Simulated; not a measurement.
Functionals compared on a constructed model of the (0001) surface of wurtzite AlN, Al-terminated, 2x2 Al adatom at T4 (bottom of the slab: 3 H on 4 bottom sites), in the program (plane waves, PAW). The structure was relaxed with PBE; the other rows are single points on it. Cutoff 420 eV (500 eV for r2SCAN).

Model: 44-atom slab, 13.5 Å thick at the start with caps and adatoms (thin: gaps and levels are the slab's own), 4x4x1 mesh, Fermi-Dirac 0.025 eV, dipole correction, 8 atoms held, the rest relaxed; symmetry of the start imposed; no spin, no spin-orbit, no U. It is one candidate, not shown to be the stable structure of the face. These notes are the PBE run's.

```json
[
 {"functional": "PBE", "gap of the slab on its k-mesh (eV)": "0.26", "highest filled level below the top vacuum level (eV)": "4.29", "rough cost of the single point": "–"},
 {"functional": "r2SCAN", "gap of the slab on its k-mesh (eV)": "___", "highest filled level below the top vacuum level (eV)": "___", "rough cost of the single point": "roughly 4 core-minutes"}
]
```

Q: What belongs in the gaps?

A: 
- r2SCAN, gap of the slab on its k-mesh (eV): 0.65
- r2SCAN, highest filled level below the top vacuum level (eV): 4.42

The program is a code for electronic structure.
